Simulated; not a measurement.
## Point defects in W

Start from an 8-atom supercell of W in the bcc (W type) structure (space group Im-3m, No. 229; a = 3.184 Å) at its relaxed geometry.

One neutral defect a cell, atoms relaxed at fixed cell.

Levels (PAW, earlier PAW set): PBE (420 eV, no spin-orbit coupling); PBEsol (420 eV, no SOC).

The base cell above is that of PBE; each level relaxes its own structures.

| case | pressure, PBE | pressure, PBEsol |
|---|---|---|
| Ir on a W site | -2.0 GPa | (withheld) |
| Li interstitial (started 1.59 Å from the nearest host atom) | 24.9 GPa | 25.8 GPa |
| I on a W site | 11.3 GPa | (withheld) |
| W interstitial (started 1.68 Å from the nearest host atom) | 77.3 GPa | 81.1 GPa |

Task: What belongs in the blanks?

Result: 
- Ir on a W site, pressure, PBEsol: -2.6 GPa
- I on a W site, pressure, PBEsol: 11.2 GPa

The two levels differ by at most about 3.8 GPa. They put the cases in the same order. The perfect 8-atom cell itself reads -0.2 GPa with PBE and -0.3 GPa with PBEsol on its 8×8×8 k-mesh, so the small difference for I means nothing.

The cell is small, so the values are those of an ordered compound at a high defect concentration; dilute-limit values will differ. The final runs are not spin-polarised.
